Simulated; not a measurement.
Start of a relaxation of a bare PbTe wire along [100], square section, 8 atoms a period:

```yaml
crystal:
  lattice:
    - [14.50000, 0.00000, 0.00000]
    - [0.00000, 14.50000, 0.00000]
    - [0.00000, 0.00000, 6.56000]
  atoms:
    - { symbol: Pb, position: [0.38690, 0.38690, 0.00000] }
    - { symbol: Te, position: [0.38690, 0.38690, 0.50000] }
    - { symbol: Te, position: [0.38690, 0.61310, 0.00000] }
    - { symbol: Pb, position: [0.38690, 0.61310, 0.50000] }
    - { symbol: Te, position: [0.61310, 0.38690, 0.00000] }
    - { symbol: Pb, position: [0.61310, 0.38690, 0.50000] }
    - { symbol: Pb, position: [0.61310, 0.61310, 0.00000] }
    - { symbol: Te, position: [0.61310, 0.61310, 0.50000] }
```

Level of theory: PBE (plane waves to 420 eV, PAW). Mesh 1×1×6. No spin polarisation. It repeats along c; a and b span vacuum. An idealised model, cut from the bulk lattice. Values not marked SOC lack spin–orbit coupling. On relaxing, bonds broke or formed, so the name tells the start alone. Fermi–Dirac width 0.02 eV. Atoms and the period are free.

Q: What does it relax into, and how much energy is released?

A: The free energy falls by 0.913 eV a period.

```yaml
crystal:
  lattice:
    - [14.50000, 0.00000, 0.00000]
    - [0.00000, 14.50000, 0.00000]
    - [0.00000, 0.00000, 6.59299]
  atoms:
    - { symbol: Pb, position: [0.40295, 0.40295, 0.00000] }
    - { symbol: Te, position: [0.38763, 0.38763, 0.50000] }
    - { symbol: Te, position: [0.38763, 0.61237, 0.00000] }
    - { symbol: Pb, position: [0.40295, 0.59705, 0.50000] }
    - { symbol: Te, position: [0.61237, 0.38763, 0.00000] }
    - { symbol: Pb, position: [0.59705, 0.40295, 0.50000] }
    - { symbol: Pb, position: [0.59705, 0.59705, 0.00000] }
    - { symbol: Te, position: [0.61237, 0.61237, 0.50000] }
```
